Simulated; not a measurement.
Here is the system:

```yaml
crystal:
  lattice:
    - [3.77275, 0.00000, 0.00000]
    - [0.00000, 3.77275, 0.00000]
    - [0.00000, 0.00000, 3.77275]
  atoms:
    - { symbol: W, position: [0.00000, 0.00000, 0.00000] }
    - { symbol: O, position: [0.00000, 0.00000, 0.50000] }
    - { symbol: O, position: [0.50000, 0.00000, 0.00000] }
    - { symbol: O, position: [0.00000, 0.50000, 0.00000] }
```

Calculation: r2SCAN with spin-orbit coupling, rigid bands (plane waves, PAW). Condition of this run: hydrostatic pressure 5 GPa (the target of the relaxation). How the cell was made: cell and atoms relaxed with r2SCAN, then loaded as said.

What conductivity effective mass do dilute holes have at 300 K?

1.92 mₑ.

What conductivity effective mass do dilute electrons have at 300 K?

0.29 mₑ.

And the band gap?

0.78 eV at this level; semilocal functionals usually fall short of the measured gap.

Rigid bands, one relaxation time for all states, no polarons.

WO3 under load (space group Pm-3m) is not the form stable at room temperature and pressure; it is a metastable, high-pressure, high- or low-temperature or hypothetical form.
